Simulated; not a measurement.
A structure of TiSe2 on GaS (TiSe2 octahedral (1T); layers strained to one cell) off equilibrium:

```
CELL_PARAMETERS angstrom
      3.59134     0.00000     0.00000
     -1.79567     3.11019     0.00000
      0.00000     0.00000    28.84000
ATOMIC_POSITIONS crystal
  S  0.66667 0.33333 0.31207
  Ga 0.33333 0.66667 0.34986
  Ga 0.33333 0.66667 0.43516
  S  0.66667 0.33333 0.47295
  Se 0.33333 0.66667 0.58044
  Ti 0.00000 0.00000 0.63419
  Se 0.66667 0.33333 0.68793
```

The numbers are results of PBE (plane waves to 420 eV, PAW), not measurements. No spin–orbit coupling; the runs are not spin-polarised. Its k-point mesh 15×15×1, Fermi–Dirac width 0.05 eV. A dipole correction is on.

Question: What forces act on the atoms (eV/Å, in the order given)?

Answer: 
```tsv
atom	Fx	Fy	Fz
S1	0.000	0.000	-0.099
Ga2	0.000	0.000	0.023
Ga3	0.000	0.000	-0.051
S4	0.000	0.000	-0.004
Se5	0.000	0.000	0.358
Ti6	0.000	0.000	-0.027
Se7	0.000	0.000	-0.201
```
